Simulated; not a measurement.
Starting structure for the (111)A surface of zinc-blende CdTe, Cd-terminated, OH on every top atom (bottom of the slab: 2 H on 4 bottom sites).

```xyz
42
Lattice="9.3621 0.0000 0.0000 -4.6810 8.1078 0.0000 0.0000 0.0000 33.0000" Properties=species:S:1:pos:R:3 pbc="T T T"
Te     0.0000     0.0000     9.8242
Te     4.6810     0.0000     9.8242
Te    -2.3405     4.0539     9.8242
Te     2.3405     4.0539     9.8242
Cd     2.3405     1.3513    10.7797
Cd     7.0216     1.3513    10.7797
Cd     0.0000     5.4052    10.7797
Cd     4.6810     5.4052    10.7797
Te     2.3405     1.3513    13.6462
Te     7.0216     1.3513    13.6462
Te     0.0000     5.4052    13.6462
Te     4.6810     5.4052    13.6462
Cd     0.0000     2.7026    14.6017
Cd     4.6810     2.7026    14.6017
Cd    -2.3405     6.7565    14.6017
Cd     2.3405     6.7565    14.6017
Te     0.0000     2.7026    17.4683
Te     4.6810     2.7026    17.4683
Te    -2.3405     6.7565    17.4683
Te     2.3405     6.7565    17.4683
Cd     0.0000     0.0000    18.4238
Cd     4.6810     0.0000    18.4238
Cd    -2.3405     4.0539    18.4238
Cd     2.3405     4.0539    18.4238
Te     0.0000     0.0000    21.2903
Te     4.6810     0.0000    21.2903
Te    -2.3405     4.0539    21.2903
Te     2.3405     4.0539    21.2903
Cd     2.3405     1.3513    22.2458
Cd     7.0216     1.3513    22.2458
Cd     0.0000     5.4052    22.2458
Cd     4.6810     5.4052    22.2458
H      0.0000     0.0000     8.0742
H      2.3405     4.0539     8.0742
O      2.3405     1.3513    24.3458
H      3.1205     1.3513    24.9258
O      7.0216     1.3513    24.3458
H      7.8016     1.3513    24.9258
O      0.0000     5.4052    24.3458
H      0.7800     5.4052    24.9258
O      4.6810     5.4052    24.3458
H      5.4610     5.4052    24.9258
```

These are PBE (plane waves to 420 eV, PAW) values and carry that method's errors.

Slab: 42 atoms, 16.9 Å thick at the start with caps and adatoms; k 3x3x1, smearing 0.025 eV, dipole-corrected; 8 atoms held, the rest relaxed; no symmetry held; no spin (no spin-polarised run to compare, though such a face may carry moments), no spin-orbit, no U. Held atoms (counted from 1): 9, 10, 11, 12, 13, 14, 15, 16.

Q: Which atoms move most when this structure relaxes, how far, and what energy is gained?

A: the energy falls by 1.89 eV; 2 Cd–O bonds formed; 2 Cd–Te bonds broke; like top atoms buckled by 0.5 Å. It is one candidate, not shown to be the stable structure of the face. Moves over a fifth of the largest (Å, atoms counted from 1):

```
atom     Δx     Δy     Δz
----  -----  -----  -----
O35    0.33  -1.47  -0.61
O41    0.33  -1.47  -0.61
Cd30  -0.49   1.06   0.79
Cd31  -0.49   1.06   0.79
H36   -0.15  -1.00  -0.39
H42   -0.15  -1.00  -0.39
O37   -0.13  -0.64  -0.19
H38   -0.54  -0.40   0.10
O39   -0.13  -0.64  -0.19
H40   -0.54  -0.40   0.10
Te26   0.31   0.35  -0.10
Te27   0.31   0.35  -0.10
H33    0.05  -0.02   0.42
H34    0.05  -0.02   0.42
Te1   -0.04   0.02   0.35
Te4   -0.04   0.02   0.35
Cd6   -0.28   0.16   0.00
Cd7   -0.28   0.16   0.00
```

Path of the relaxation:

```tsv
step	E − E_final (eV)
1	1.895
6	0.874
13	0.839
18	0.834
23	0.828
29	0.742
34	0.104
39	0.000
```
